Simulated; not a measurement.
```
CELL_PARAMETERS angstrom
      4.70726     0.00000     0.00000
     -2.35363     4.07661     0.00000
      0.00000     0.00000    30.72993
ATOMIC_POSITIONS crystal
  Sn 0.00000 0.00000 0.00000
  Sn 0.00000 0.00000 0.09424
  Sn 0.33333 0.66667 0.12545
  Sn 0.33333 0.66667 0.21909
  Sn 0.66667 0.33333 0.25023
  Sn 0.66667 0.33333 0.34396
  Sn 0.00000 0.00000 0.37508
  Sn 0.00000 0.00000 0.46882
  Sn 0.33333 0.66667 0.49993
  Sn 0.33333 0.66667 0.59367
  Sn 0.66667 0.33333 0.62479
  Sn 0.66667 0.33333 0.71852
  Sn 0.00000 0.00000 0.74966
  Sn 0.00000 0.00000 0.84330
  Sn 0.33333 0.66667 0.87451
  Sn 0.33333 0.66667 0.96875
```

These are PBE (plane waves to 420 eV, PAW) values and carry that method's errors. Scalar-relativistic, without spin–orbit coupling. Its k-point mesh 12×12×2, Fermi–Dirac width 0.01 eV.

Question: This stack holds a planar fault. Which, and at what energy?

Answer: 1 × intrinsic fault in 3C of Sn, layers hcccccch; about 57 mJ/m² each.
